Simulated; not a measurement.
Start of a relaxation of (Si,Sn) alloy cell Sn3Si5 (diamond start), prepared with a machine-learned potential:

```
CELL_PARAMETERS angstrom
      0.00006     5.91293     5.91373
      5.91379     0.00000     5.91379
      5.91373     5.91293     0.00006
ATOMIC_POSITIONS crystal
  Sn 0.00619 0.99966 0.99449
  Si 0.00190 0.99810 0.50190
  Sn 0.00618 0.49966 0.99450
  Si 0.00190 0.49810 0.50190
  Sn 0.49636 0.00364 0.99636
  Sn 0.49450 0.99966 0.50618
  Sn 0.49636 0.50364 0.99636
  Sn 0.49450 0.49966 0.50618
  Si 0.11558 0.11735 0.14971
  Si 0.10981 0.14019 0.60981
  Si 0.11558 0.61735 0.14971
  Si 0.10981 0.64019 0.60981
  Si 0.62596 0.12404 0.12596
  Si 0.64971 0.11735 0.61558
  Si 0.62596 0.62404 0.12596
  Si 0.64971 0.61735 0.61558
```

The numbers are results of PBE (plane waves to 420 eV, PAW), not measurements. Spin–orbit coupling is left out. Its k-point mesh 4×4×4, Fermi–Dirac width 0.01 eV.

Held fixed: nothing of the cell; free forces relaxed under 0.03 eV/Å.

### Question
What does it relax into, and how much energy is released?

### Answer
The energy falls by 0.101 eV, and the end has space group Amm2, which the start had and the run cannot lower.

```
CELL_PARAMETERS angstrom
     -0.00416     5.92002     5.91631
      5.91215     0.00000     5.91215
      5.91631     5.92002    -0.00416
ATOMIC_POSITIONS crystal
  Sn 0.99997 0.99977 0.00048
  Si 0.99973 0.00027 0.49973
  Sn 0.99997 0.49977 0.00048
  Si 0.99973 0.50027 0.49973
  Sn 0.49895 0.00105 0.99895
  Sn 0.50048 0.99977 0.49997
  Sn 0.49895 0.50105 0.99895
  Sn 0.50048 0.49977 0.49997
  Si 0.11717 0.11841 0.14601
  Si 0.11299 0.13701 0.61299
  Si 0.11717 0.61841 0.14601
  Si 0.11299 0.63701 0.61299
  Si 0.62470 0.12530 0.12470
  Si 0.64601 0.11841 0.61717
  Si 0.62470 0.62530 0.12470
  Si 0.64601 0.61841 0.61717
```
